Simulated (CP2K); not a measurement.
# A self-consistent single point of SrO (Fm-3m, 2 atoms in the cell) with CP2K

Method of the run: PBEsol, GPW, DZVP-MOLOPT-SR-GTH basis, GTH-PBE potentials (GTH_POTENTIALS) (CP2K 2026.2).

The input file:

```
&GLOBAL
  PROJECT sro
  RUN_TYPE ENERGY_FORCE
  PRINT_LEVEL LOW
&END GLOBAL
&FORCE_EVAL
  METHOD Quickstep
  STRESS_TENSOR ANALYTICAL
  &DFT
    BASIS_SET_FILE_NAME BASIS_MOLOPT
    POTENTIAL_FILE_NAME GTH_POTENTIALS
    &QS
      METHOD GPW
      EPS_DEFAULT 1E-10
    &END QS
    &MGRID
      CUTOFF 500
      REL_CUTOFF 50
      NGRIDS 5
    &END MGRID
    &SCF
      SCF_GUESS ATOMIC
      EPS_SCF 1E-6
      MAX_SCF 100
      ADDED_MOS 4
      &DIAGONALIZATION
        ALGORITHM STANDARD
      &END DIAGONALIZATION
      &MIXING
        METHOD BROYDEN_MIXING
        ALPHA 0.3
        NBUFFER 12
        BETA 1
      &END MIXING
      &SMEAR ON
        METHOD FERMI_DIRAC
        ELECTRONIC_TEMPERATURE [K] 580.23
      &END SMEAR
    &END SCF
    &KPOINTS
      SCHEME MONKHORST-PACK 4 4 4
      GAMMA_CENTERED T
    &END KPOINTS
    &XC
      &XC_FUNCTIONAL
        &PBE
          PARAMETRIZATION PBESOL
        &END PBE
      &END XC_FUNCTIONAL
    &END XC
    &PRINT
      &MO
        EIGENVALUES T
        OCCUPATION_NUMBERS T
        NDIGITS 8
        FILENAME mo
        &EACH
          QS_SCF 0
        &END EACH
        ADD_LAST NUMERIC
      &END MO
      &MULLIKEN OFF
      &END MULLIKEN
    &END PRINT
  &END DFT
  &SUBSYS
    &CELL
      A 3.63042800 0.00000000 0.00000000
      B 1.81521400 3.14404300 0.00000000
      C 1.81521400 1.04801400 2.96423200
      PERIODIC XYZ
    &END CELL
    &COORD
      Sr       0.00000000     0.00000000     0.00000000
      O        3.63042800     2.09602850     1.48211600
    &END COORD
    &KIND Sr
      BASIS_SET DZVP-MOLOPT-SR-GTH
      POTENTIAL GTH-PBE-q10
    &END KIND
    &KIND O
      BASIS_SET DZVP-MOLOPT-SR-GTH
      POTENTIAL GTH-PBE-q6
    &END KIND
  &END SUBSYS
  &PRINT
    &FORCES ON
    &END FORCES
    &STRESS_TENSOR ON
    &END STRESS_TENSOR
  &END PRINT
&END FORCE_EVAL
```

Log, with long lists cut:

```
 GLOBAL| Method name                                                        CP2K
 GLOBAL| Project name                                                        sro
 GLOBAL| Run type                                                   ENERGY_FORCE

 TOTAL NUMBERS AND MAXIMUM NUMBERS

  Total number of            - Atomic kinds:                                   2
                             - Atoms:                                          2
                             - Shell sets:                                     2
                             - Shells:                                        11
                             - Primitive Cartesian functions:                 11
                             - Cartesian basis functions:                     29
                             - Spherical basis functions:                     27

  Maximum angular momentum of- Orbital basis functions:                        2
                             - Local part of the GTH pseudopotential:          2
                             - Non-local part of the GTH pseudopotential:      3

 SCF PARAMETERS         Density guess:                                    ATOMIC
                        max_scf:                                             100
                        max_diis:                                              4
                        eps_scf:                                        1.00E-06
                        eps_diis:                                       1.00E-01
                        eps_eigval:                                     1.00E-05
                        level_shift [a.u.]:                             0.000000
                        added MOs                                         4    0
                        Mixing method:                            BROYDEN_MIXING
                                                charge density mixing in g-space
                        Smear method:                                FERMI_DIRAC
                        Electronic temperature [K]:                        580.2
                        Electronic temperature [a.u.]:                  1.84E-03
                        Accuracy threshold:                             1.00E-10
                        No outer SCF

 Extrapolation method: initial_guess

 Number of electrons:                                                         16
 Number of occupied orbitals:                                                  8
 Number of molecular orbitals:                                                12

 Number of orbital functions:                                                 27
 Number of independent orbital functions:                                     27

 SCF WAVEFUNCTION OPTIMIZATION

  Step     Update method      Time    Convergence         Total energy    Change
     1 NoMix/Diag. 0.30E+00      -     2.29803537       -47.0106489793 -4.70E+01
     2 Broy./Diag. 0.30E+00      -     0.23183954       -45.2587196051  1.75E+00
     3 Broy./Diag. 0.30E+00      -     0.12127303       -46.5375858245 -1.28E+00
     4 Broy./Diag. 0.30E+00      -     0.03435226       -46.7946151776 -2.57E-01
     5 Broy./Diag. 0.30E+00      -     0.03669314       -46.5936091226  2.01E-01
     6 Broy./Diag. 0.30E+00      -     0.00696986       -46.7817161184 -1.88E-01
     7 Broy./Diag. 0.30E+00      -     0.00200759       -46.7650223245  1.67E-02
     8 Broy./Diag. 0.30E+00      -     0.00033789       -46.7727534901 -7.73E-03
     9 Broy./Diag. 0.30E+00      -     0.00009001       -46.7709639311  1.79E-03
    10 Broy./Diag. 0.30E+00      -     0.00002057       -46.7706416222  3.22E-04
    11 Broy./Diag. 0.30E+00      -     0.00002451       -46.7705879415  5.37E-05
    12 Broy./Diag. 0.30E+00      -     0.00000021       -46.7705472429  4.07E-05

  *** SCF run converged in    12 steps ***

  Electronic density on regular grids:        -15.9999999990        0.0000000010
  Core density on regular grids:               15.9999999989       -0.0000000011
  Total charge density on r-space grids:       -0.0000000000
  Total charge density g-space grids:          -0.0000000000

  Overlap energy of the core charge distribution:               0.00000000000000
  Self energy of the core charge distribution:               -100.29595536522349
  Core Hamiltonian energy:                                     24.71627206169383
  Hartree energy:                                              36.67277195743304
  Exchange-correlation energy:                                 -7.86363589680521
  Electronic entropic energy:                                  -0.00000000000000
  Fermi energy:                                                 0.28118434257179

  Total energy:                                               -46.77054724290183
  Total energy (extrapolated to T->0):                        -46.77054724290183

 ENERGY| Total FORCE_EVAL ( QS ) energy [hartree]            -46.770547908564204

 FORCES| Atomic forces [hartree/bohr]
 FORCES|   Atom     x               y               z               |f|
 FORCES|      1  4.93029145E-15  3.25152338E-15 -3.93955575E-15   7.09931529E-15
 FORCES|      2 -1.19018992E-15  1.36051178E-14  2.24826233E-14   2.63055913E-14
 FORCES| Sum     3.74010154E-15  1.68566412E-14  1.85430675E-14
 FORCES| Total atomic force                                       2.53373255E-14

 STRESS| Analytical stress tensor [bar]
 STRESS|                        x                   y                   z
 STRESS|      x        9.30904507629E+03   5.28740599792E+00   3.73876539144E+00
 STRESS|      y        5.28740599792E+00   9.30322425573E+03   2.66208961543E+00
 STRESS|      z        3.73876539144E+00   2.66208961543E+00   9.30105401759E+03
 STRESS| 1/3 Trace                                             9.30444111654E+03
```

The run converged in 12 iterations.

The starting cell has typed, rounded lattice constants, without a prior relaxation at this level. Its lattice was rescaled by up to half a per cent. Values carry the incompleteness of an atom-centred basis. The potentials were made for another functional than the one used.
